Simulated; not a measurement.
Starting structure for H on the 1x1 (111) surface of fcc Au (the real clean face reconstructs), one in a 1x1 cell, started at the site 'bridge Au-Au (span 2.9 Å)'.

```xyz
5
Lattice="2.9396 0.0000 0.0000 -1.4698 2.5458 0.0000 0.0000 0.0000 26.5000" Properties=species:S:1:pos:R:3 pbc="T T T"
Au     0.0000     1.6972     9.6496
Au     1.4698     0.8486    12.0651
Au     0.0000     0.0000    14.4349
Au     0.0000     1.6972    16.8504
H      0.7349     0.4243    17.7304
```

Calculation: PBE (plane waves to 420 eV, PAW).

Set-up: 5 atoms, 7.2 Å thick at the start under the adsorbate (thin: gaps and levels are the slab's own); mesh 12x12x1; 0.1 eV smearing; dipole correction on; 2 atoms held, the rest relaxed; symmetry of the start imposed; no spin, no spin-orbit, no U, no dispersion correction. Held atoms (counted from 1): 1, 2.

Q: Which atoms move most when this structure relaxes, how far, and what energy is gained?

A: the energy falls by 0.14 eV. At the end it is bonded to 3 Au. In PBE it is, or lies within 0.03 eV of, the lowest of the starts that converged. Moves over a fifth of the largest (Å, atoms counted from 1):

```json
[
 {"atom": "H5", "Δx": "0.74", "Δy": "0.43", "Δz": "0.11"}
]
```

Path of the relaxation:

```csv
step,E − E_final (eV),largest force component (eV/Å)
1,0.145,0.785
3,0.073,0.080
4,0.072,0.022
6,0.061,0.100
8,0.013,0.085
10,0.002,0.086
11,0.001,0.031
13,0.000,0.011
```
